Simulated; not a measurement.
Given:

Host crystal: wurtzite GaN, with a band gap (PBE, scalar-relativistic without spin-orbit coupling).

End structure of O2 on the (0001) surface of wurtzite GaN (2x2 with 3 H on 4 top atoms; a constructed slab, bottom: 3 H on 4 bottom sites), one in a cell of 36 Å², started at the site 'top H':

```
CELL_PARAMETERS angstrom
      6.43695     0.00000     0.00000
     -3.21848     5.57456     0.00000
      0.00000     0.00000    33.00000
ATOMIC_POSITIONS crystal
  N  0.33363 0.16637 0.32521
  N  0.83273 0.16637 0.32520
  N  0.33363 0.66727 0.32520
  N  0.83333 0.66667 0.32295
  Ga 0.16665 0.33335 0.34415
  Ga 0.67412 0.34820 0.34302
  Ga 0.15180 0.82588 0.34302
  Ga 0.67409 0.82591 0.34303
  N  0.16667 0.33333 0.40304
  N  0.66667 0.33333 0.40304
  N  0.16667 0.83333 0.40304
  N  0.66667 0.83333 0.40304
  Ga 0.33333 0.16667 0.42262
  Ga 0.83333 0.16667 0.42262
  Ga 0.33333 0.66667 0.42262
  Ga 0.83333 0.66667 0.42262
  N  0.33312 0.16688 0.48213
  N  0.83356 0.16649 0.48230
  N  0.33351 0.66644 0.48230
  N  0.83313 0.66687 0.48236
  Ga 0.16688 0.33312 0.50173
  Ga 0.66622 0.33320 0.50155
  Ga 0.16680 0.83377 0.50155
  Ga 0.66668 0.83331 0.50198
  N  0.16693 0.33301 0.56082
  N  0.66552 0.33297 0.56070
  N  0.16702 0.83444 0.56070
  N  0.66648 0.83348 0.56176
  Ga 0.33322 0.16676 0.58162
  Ga 0.83566 0.17215 0.58024
  Ga 0.32781 0.66427 0.58024
  Ga 0.83587 0.66410 0.58022
  N  0.33307 0.16691 0.63995
  N  0.83495 0.17112 0.64003
  N  0.32884 0.66495 0.64004
  N  0.83525 0.66475 0.64005
  Ga 0.16865 0.33122 0.66283
  Ga 0.66149 0.33116 0.66298
  Ga 0.16883 0.83850 0.66297
  Ga 0.66643 0.83355 0.64803
  H  0.33203 0.16797 0.29412
  H  0.83594 0.16797 0.29411
  H  0.33203 0.66406 0.29411
  H  0.16448 0.33452 0.70999
  H  0.66723 0.33427 0.71022
  H  0.16590 0.83280 0.71020
  O  0.14957 0.27363 0.79564
  O  0.35524 0.31293 0.79422
```

Slab: 48 atoms, 13.8 Å thick at the start with caps and adatoms under the adsorbate (thin: gaps and levels are the slab's own); k 4x4x1, smearing 0.01 eV, dipole-corrected; 23 atoms held, the rest relaxed; no symmetry held; spin-polarised from one start with parallel moments (other orders not tried), ending with about 2.0 μB a cell; orders that need a larger cell were not tried, no spin-orbit, no U. At the end no host atom lies within bonding distance. In D3-corrected PBE it is, or lies within 0.03 eV of, the lowest of the starts that converged.

A negative adsorption energy means that the adsorbate is more stable on the surface than in its reference.

### Question
What highest filled level below the top vacuum level does PBE with D3(BJ) dispersion run with an electronic-structure code give?

### Answer
6.81 eV

### Question
Give the adsorption energy against O2(g) at the level PBE with D3(BJ) dispersion.

### Answer
-0.060 eV

### Question
Estimate the change of the step from the bottom to the top vacuum level, against the clean slab that PBE with D3(BJ) dispersion returns for this input.

### Answer
-0.016 eV

### Question
Estimate the gap of the slab on its k-mesh that PBE with D3(BJ) dispersion returns for this input.

### Answer
1.89 eV
